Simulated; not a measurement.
# Work function of Pt(100) slab, unreconstructed by several functionals

All runs by the program (plane waves, PAW, no spin-orbit coupling): 7 layers on the in-plane lattice of PBE, ions relaxed at each level.

| level | work function (eV) | rough cost against PBE (one kind of shared host) |
|---|---|---|
| LDA | ? | within a factor of 2 |
| PBE | 5.68 | 1 |
| PBEsol | 5.78 | within a factor of 2 |
| r2SCAN | ? | about 3 times |

Problem. Some entries are withheld; supply them.

Solution. 
- LDA, work function (eV): 6.02
- r2SCAN, work function (eV): 5.74

The program is a quantum-chemistry and plane-wave code.
